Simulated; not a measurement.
# How far a parabola holds: energy against volume of A15 Cr3Si

Results of PBEsol (PAW) for A15 Cr3Si. Settings: plane-wave cutoff 520 eV, 12×12×12 k mesh, Fermi–Dirac smearing 0.05 eV, no spin polarisation, scalar-relativistic PAW data made under PBE. The cell has no free parameter but its volume, all volumes share cutoff and mesh, and the runs aren't spin-polarised. Energies are free energies at the run's smearing, counted from the lowest row; static lattice.

```csv
V (Å³/atom),E (meV/atom)
10.461,?
10.684,15.84
10.906,3.81
11.129,0.00
11.352,3.60
11.574,13.87
```

Q: Using a parabola, estimate the missing E at V = 10.461 from the other rows, showing the fit.

A: With u = V - 11.13, the rows have u = -0.44600, -0.22400, -0.00100, 0.22200, 0.44400. Least squares gives E = -0.019 - 1.714·u + 75.089·u². Residuals (row less fit): 0.158, -0.323, 0.017, 0.299, -0.153; standard error 0.348 (degrees of freedom: 2). The fitted curve has its minimum at V = 11.1, where E = -0.03. Its curvature is d²E/dV² = 2 × 75.089 meV/Å⁶, so B = V0·d²E/dV² × 0.1602 = 268 GPa. At the withheld row, u = -0.66900, so E = -0.019 - 1.714 × (-0.66900) + 75.089 × (-0.66900)² = 34.735 meV/atom. The calculation gives 37.01 meV/atom, 2.275 meV/atom above the prediction (6.1 % of the range of E in the table). The row lies outside the fitted rows, so this is an extrapolation. From the scatter of the fitted rows alone, a prediction at this place has a standard error of 0.824 meV/atom, so the miss is 2.8 times that.

The residuals are curvature that a parabola lacks, not noise. A solid that stiffens under compression and softens on expansion lies above the parabola at the compressed end and under it at the expanded end, as this row does. A third-order Birch-Murnaghan fit to the whole scan has B0 = 266 GPa. Only scans are tabulated whose curvature falls smoothly with volume, and where the parabola meets the shown rows within 5 % of their range and misses the end by 0.1 meV or more.

The program is a code for electronic structure.
